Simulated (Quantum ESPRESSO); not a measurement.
A self-consistent single point of SrAs₂Ru₂ (I4/mmm, 5 atoms in the cell) with Quantum ESPRESSO

Level of theory: LDA (PZ), GBRV 1.5 ultrasoft (LDA) pseudopotentials (plane waves; Quantum ESPRESSO 7.5).

Input as run:

```fortran
&CONTROL
  calculation = 'scf'
  prefix = 'pwscf'
  outdir = './tmp/'
  pseudo_dir = './'
  tprnfor = .true.
  tstress = .true.
/
&SYSTEM
  ibrav = 0
  nat = 5
  ntyp = 3
  ecutwfc = 40
  ecutrho = 320
  occupations = 'smearing'
  smearing = 'gauss'
  degauss = 0.0036749
/
&ELECTRONS
  conv_thr = 1.0d-10
  mixing_beta = 0.3
/
ATOMIC_SPECIES
Sr    87.6200  sr_lda_v1.uspp.F.UPF
As    74.9216  as_lda_v1.uspp.F.UPF
Ru   101.0700  ru_lda_v1.2.uspp.F.UPF
ATOMIC_POSITIONS {angstrom}
Sr    0.0000000000    0.0000000000    0.0000000000
As    0.0000000000    0.0000000000    7.3333254912
As    0.0000000000    0.0000000000    4.0676345088
Ru    2.0874050000    0.0000000000    2.8502400000
Ru    0.0000000000    2.0874050000    2.8502400000
K_POINTS {automatic}
6 6 6  0 0 0
CELL_PARAMETERS {angstrom}
  -2.0874050000     2.0874050000     5.7004800000
   2.0874050000    -2.0874050000     5.7004800000
   2.0874050000     2.0874050000    -5.7004800000
```

Output (repeated stretches shortened):

```
     Message from routine setup:
     using ibrav=0 with symmetry is DISCOURAGED, use correct ibrav instead
     G-vector sticks info
     --------------------
     sticks:   dense  smooth     PW     G-vecs:    dense   smooth      PW
     Sum        3067    1533    537                64805    22907    4809

     bravais-lattice index     =            0
     lattice parameter (alat)  =      12.1311  a.u.
     unit-cell volume          =     670.4733 (a.u.)^3
     number of atoms/cell      =            5
     number of atomic types    =            3
     number of electrons       =        52.00
     number of Kohn-Sham states=           31
     kinetic-energy cutoff     =      40.0000  Ry
     charge density cutoff     =     320.0000  Ry
     scf convergence threshold =      1.0E-10
     mixing beta               =       0.3000
     number of iterations used =            8  plain     mixing
     Exchange-correlation= SLA  PZ   NOGX NOGC
                           (   1   1   0   0   0   0   0)

     crystal axes: (cart. coord. in units of alat)
               a(1) = (  -0.325166   0.325166   0.887994 )
               a(2) = (   0.325166  -0.325166   0.887994 )
               a(3) = (   0.325166   0.325166  -0.887994 )

     reciprocal axes: (cart. coord. in units 2 pi/alat)
               b(1) = (  0.000000  1.537675  0.563067 )
               b(2) = (  1.537675  0.000000  0.563067 )
               b(3) = (  1.537675  1.537675  0.000000 )

     ./sr_lda_v1.uspp.F.UPF
     Pseudo is Ultrasoft + core correction, Zval = 10.0
     Using radial grid of  883 points,  6 beta functions with:
     Q(r) pseudized with  6 coefficients,  rinner =    1.400   1.400   1.400
                                                       1.400   1.400

     ./as_lda_v1.uspp.F.UPF
     Pseudo is Ultrasoft + core correction, Zval =  5.0
     Using radial grid of  875 points,  6 beta functions with:
     Q(r) pseudized with  8 coefficients,  rinner =    1.300   1.300   1.300
                                                       1.300   1.300

     ./ru_lda_v1.2.uspp.F.UPF
     Pseudo is Ultrasoft + core correction, Zval = 16.0
     Using radial grid of  967 points,  6 beta functions with:
     Q(r) pseudized with  8 coefficients,  rinner =    1.300   1.300   1.300
                                                       1.300   1.300

     atomic species   valence    mass     pseudopotential
     Sr               10.00    87.62000     Sr( 1.00)
     As                5.00    74.92160     As( 1.00)
     Ru               16.00   101.07000     Ru( 1.00)

     16 Sym. Ops., with inversion, found

   Cartesian axes

     site n.     atom                  positions (alat units)
         1        Sr     tau(   1) = (   0.0000000   0.0000000   0.0000000  )
         2        As     tau(   2) = (   0.0000000   0.0000000   1.1423513  )
         3        As     tau(   3) = (   0.0000000   0.0000000   0.6336372  )
         4        Ru     tau(   4) = (   0.3251662   0.0000000   0.4439971  )
         5        Ru     tau(   5) = (   0.0000000   0.3251662   0.4439971  )

     number of k points=    30  Gaussian smearing, width (Ry)=  0.0037
                       cart. coord. in units 2pi/alat
        k(    1) = (   0.0000000   0.0000000   0.0000000), wk =   0.0092593
        k(    2) = (   0.2562792   0.2562792   0.0000000), wk =   0.0370370
        k(    3) = (   0.5125583   0.5125583   0.0000000), wk =   0.0370370
   [... 27 lines left out ...]

     Dense  grid:    64805 G-vectors     FFT dimensions: (  72,  72,  72)

     Smooth grid:    22907 G-vectors     FFT dimensions: (  50,  50,  50)

     Initial potential from superposition of free atoms

     starting charge      49.9725, renormalised to      52.0000

     negative rho (up, down):  2.022E-01 0.000E+00

     Self-consistent Calculation

     iteration #  1     ecut=    40.00 Ry     beta= 0.30
     Davidson diagonalization with overlap
     ethr =  1.00E-02,  avg # of iterations =  2.0

     negative rho (up, down):  2.003E-01 0.000E+00

     total energy              =    -538.81932913 Ry
     estimated scf accuracy    <       1.46513376 Ry

     iteration #  2     ecut=    40.00 Ry     beta= 0.30
     Davidson diagonalization with overlap
     ethr =  2.82E-03,  avg # of iterations =  2.0

     negative rho (up, down):  1.993E-01 0.000E+00

     total energy              =    -538.91173290 Ry
     estimated scf accuracy    <       0.32503816 Ry

     iteration #  3     ecut=    40.00 Ry     beta= 0.30
     Davidson diagonalization with overlap
     ethr =  6.25E-04,  avg # of iterations =  2.0

     negative rho (up, down):  1.994E-01 0.000E+00

     total energy              =    -538.92706022 Ry
     estimated scf accuracy    <       0.06647306 Ry

   [... 9 blocks of this kind left out ...]

     iteration # 13     ecut=    40.00 Ry     beta= 0.30
     Davidson diagonalization with overlap
     ethr =  1.09E-11,  avg # of iterations =  2.2

     negative rho (up, down):  2.003E-01 0.000E+00

     total energy              =    -538.93707305 Ry
     estimated scf accuracy    <          4.0E-10 Ry

     iteration # 14     ecut=    40.00 Ry     beta= 0.30
     Davidson diagonalization with overlap
     ethr =  7.75E-13,  avg # of iterations =  5.0

     negative rho (up, down):  2.003E-01 0.000E+00

     End of self-consistent calculation

          k = 0.0000 0.0000 0.0000 (  2821 PWs)   bands (ev):

   -59.6597 -59.6211 -29.9344 -29.9344 -29.7231 -29.7231 -29.6539 -29.5979
   -22.9325  -4.9871  -4.9871  -4.9631  -0.1316   1.3045   6.6078   7.9027
     7.9027   8.2372   8.6565   9.4982   9.4982  11.3818  11.6107  12.2507
    12.3510  12.3510  13.3570  13.6024  14.3005  15.3643  15.3643

          k = 0.2563 0.2563 0.0000 (  2863 PWs)   bands (ev):

   -59.6548 -59.6258 -29.9436 -29.8764 -29.7859 -29.7173 -29.6468 -29.6047
   -22.9287  -5.0414  -5.0222  -4.9487   0.1994   1.3476   6.9396   7.4881
     8.1619   8.4127   8.7174   9.0647   9.6485  11.1922  11.5426  11.7079
    11.7670  11.8368  13.1299  13.8175  13.9259  15.3677  16.3395

   [... 28 blocks of this kind left out ...]

     the Fermi energy is    12.5105 ev

!    total energy              =    -538.93707305 Ry
     estimated scf accuracy    <          1.6E-11 Ry
     smearing contrib. (-TS)   =      -0.00018000 Ry
     internal energy E=F+TS    =    -538.93689305 Ry

     The total energy is F=E-TS. E is the sum of the following terms:
     one-electron contribution =    -236.04193443 Ry
     hartree contribution      =     140.68990486 Ry
     xc contribution           =    -132.35327408 Ry
     ewald contribution        =    -311.23158939 Ry

     convergence has been achieved in  14 iterations

     negative rho (up, down):  2.003E-01 0.000E+00

     Forces acting on atoms (cartesian axes, Ry/au):

     atom    1 type  1   force =     0.00000000    0.00000000    0.00000000
     atom    2 type  2   force =     0.00000000    0.00000000    0.00085773
     atom    3 type  2   force =     0.00000000    0.00000000   -0.00085773
     atom    4 type  3   force =    -0.00000000    0.00000000    0.00000000
     atom    5 type  3   force =    -0.00000000   -0.00000000   -0.00000000

     Total force =     0.001213     Total SCF correction =     0.000001

     negative rho (up, down):  2.003E-01 0.000E+00
          total   stress  (Ry/bohr**3)                   (kbar)     P=      -47.84
  -0.00033320   0.00000000   0.00000000          -49.02        0.00        0.00
  -0.00000000  -0.00033320   0.00000000           -0.00      -49.02        0.00
  -0.00000000   0.00000000  -0.00030916           -0.00        0.00      -45.48

   JOB DONE.
```

The run converged in 14 iterations.

The starting cell comes from a database of computed structures (which also holds hypothetical and non-ambient phases and stackings), without a prior relaxation at this level. Spin polarisation is off. With a pressure of about -5 GPa the cell is away from its equilibrium volume at this level.

Cost on one core of a shared machine: roughly 90 s.
